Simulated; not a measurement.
Unnamed-code run on MnCl2 (R-3m, 3 atoms in the cell): self-consistent single point.

Computed with PBEsol+U, PAW files made with PBE (plane waves; the unnamed code).

```
CELL_PARAMETERS angstrom
      1.89004     1.09121     6.22284
     -1.89004     1.09121     6.22284
      0.00000    -2.18243     6.22284
ATOMIC_POSITIONS crystal
  Mn 0.00000 0.00000 0.00000
  Cl 0.74280 0.74280 0.74280
  Cl 0.25720 0.25720 0.25720
```
Moments meant for the start (each program seeds them in its own way; μB, in the order of the atoms Mn Cl Cl): 4.0 0.0 0.0.

Reference input (self-consistent single point, DFT, PBEsol, plane waves, PAW files made with PBE): kpoints.mp_grid.grid = 7 7 7; hamiltonian.xc = pbesol; hamiltonian.pseudopotentials = {kind: paw} (an earlier, softer set of the program's PAW files); magnetization.spin_polarized = true; scf.occupations.method = fermi_dirac; scf.occupations.width = 0.0007 Ry. This run's input differs from it in these lines:

```diff
@@ -14,2 +14,6 @@
   pseudopotentials: { paw: { folder: ./paw }, kind: paw }
+  hubbard:
+    sites:
+      - { species: Mn, l: d, u_eff: 7.0 }
+    projectors: ortho-atomic
 magnetization:
```

Output (repeated stretches shortened):

```
SCF iter   1: F=—  HF=-5996.313426 eV  |F-HF|=—  |Δ(HF+E_count)|=         —  Δρ=1.89e-1 (↑9.57e-2 ↓1.89e-1)  dr2=8.57e1  dr2_m=1.76e0  M=2.692 μB ∫|m|=2.749 μB  β_m=0.30  ethr=3.10e-3  ⟨swp⟩=6.7  Hψ=9656  notcnv=0
all-band conjugate gradients solve this SCF's bands
preconditioner: auto → Kerker (q_TF=auto, 2.318 Å⁻¹)
spin=Collinear: Kerker preconditioning applied to the charge; magnetization (m = ρ↑ − ρ↓) channel mixes plain (no charge-response kernel on spin).
   [... lines left out ...]
iter 12 met the thresholds in force, and the SCF goes on: an eigenvalue changes by 0.07 meV, over its tolerance of 0.06 meV (output.eigenvalues, Limitations)
SCF iter  12: F=-5992.398867 eV  HF=-5992.398867 eV  |F-HF|=6.21e-10  |Δ(HF+E_count)|=   3.46e-8  Δρ=2.27e-6 (↑1.04e-6 ↓2.27e-6)  dr2=2.22e-9  dr2_m=1.80e-9  M=5.000 μB ∫|m|=5.003 μB  β_m=0.76  ethr=3.45e-10  ⟨swp⟩=2.8  Hψ=6385  notcnv=0
SCF iter  13: F=-5992.398867 eV  HF=-5992.398867 eV  |F-HF|=8.91e-11  |Δ(HF+E_count)|=   1.97e-9  Δρ=5.44e-7 (↑5.44e-7 ↓4.27e-7)  dr2=6.85e-11  dr2_m=1.50e-10  M=5.000 μB ∫|m|=5.003 μB  ethr=7.64e-12  ⟨swp⟩=1.2  Hψ=4812  notcnv=0
SCF 1 converged in 13 iterations: F = -5992.398867 eV  dr2 = 6.85e-11
an eigenvalue changed by more than its tolerance at an iteration that met the thresholds in force, so the SCF went on 1 time …
Magnetization: 5.0000 μB (17.0000 up, 12.0000 down)
Absolute magnetization: 5.0034 μB (∫|ρ↑−ρ↓|, with the PAW one-centre terms)
Spin contamination: 0.0091 ħ² per cell (⟨S²⟩ above its minimum at these occupations)
Per-site moments (μB) at R_I (Å): [(4.593712729590954, 1.0743291437731124), (0.023088865167963688, 1.0743291437731124), (0.023088865167963962, 1.0743291437731124)]
Free energy (F): -5992.398867 eV
Internal energy: -5992.398867 eV  (E = F + TS)
E sigma→0 (E₀):  -5992.398867 eV
Fermi energy:    4.405888 eV
--- Forces (eV/Å), atoms counted from 1 ---
   [... lines left out ...]
--- Stress (GPa, compression-positive) ---
       -1.775888       0.000000       0.000000
        0.000000      -1.775888      -0.000000
        0.000000      -0.000000      -1.678542
  P = ⅓ Tr σ = -1.7434 GPa (-17.434 kbar)
  The stress holds the Pulay correction. Without it, at fixed plane waves, as pw.x and ABINIT print it: P = -1.7774 GPa
Occupation matrices written to occupation_matrices
```

The run converged in 13 iterations. Against the reference run the pressure goes from -4.37 to -1.74 GPa, the largest force goes from 0.633 to 0.291 eV/Å, the gap on the mesh goes from 1.892 to 4.030 eV and the size of the net moment stays at 1.67 μB/atom.

The starting cell comes from a database of computed structures (which also holds hypothetical and non-ambient phases and stackings), without a prior relaxation at this level. Its lattice was rescaled by a random factor within 2.5 % of one. With one magnetic atom in the cell only a parallel order is possible. With U or open f shells several self-consistent states can exist. The unnamed code's pressure includes its estimate of the finite-basis (Pulay) stress.

These are the values that this program gave, and no reference: magnets with a U can end in a higher state.

Keys are those of the unnamed code.
